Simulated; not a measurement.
LiTaO₃ (R3c), PBEsol, rigid bands. Band gap 3.79 eV, N_c = 1.71e20 cm⁻³ and N_v = 5.00e20 cm⁻³ at 300 K, conductivity masses along x (a = (2.57, 1.48, 4.59) Å; b = (-2.57, 1.48, 4.59) Å; c = (0.00, -2.97, 4.59) Å) of 1.80 mₑ (electrons) and 2.95 mₑ (holes). Take k_BT = 0.02585 eV.

Problem. A film of it is 8 nm thick, with its normal along the direction named. Estimate the confinement energies in an infinite well.

Solution. ħ²π²/(2m t²) = 0.376 eV·nm²/(m/mₑ × t²) gives 3.26 meV for electrons and 1.99 meV for holes, so the gap would widen by their sum, only a few meV. Finite barriers and nonparabolic bands lower this, and with several valleys or bands the heaviest mass along the normal sets the lowest level, not this average.

Problem. Find the intrinsic carrier density and the intrinsic Fermi level.

Solution. n_i = √(N_c N_v) exp(−E_g/2k_BT) = 2.92e20 × exp(−73.30) = 4.3e-12 cm⁻³. The level lies (k_BT/2) ln(N_v/N_c) = 14 meV from mid-gap (positive towards the conduction band). Each 0.1 eV added to the gap lowers n_i by a factor of 6.9.

Problem. What thermal injection velocity √(2k_BT/πm) limits a ballistic channel along the direction named?

Solution. 4.01e6 cm/s for electrons and 3.13e6 cm/s for holes, a ratio of √(m_h/m_e) = 1.28, for dilute carriers.

Rigid bands with the computed gap; masses take one relaxation time for all states. Spin-orbit coupling is left out; with 5d elements it also splits d-like band edges.
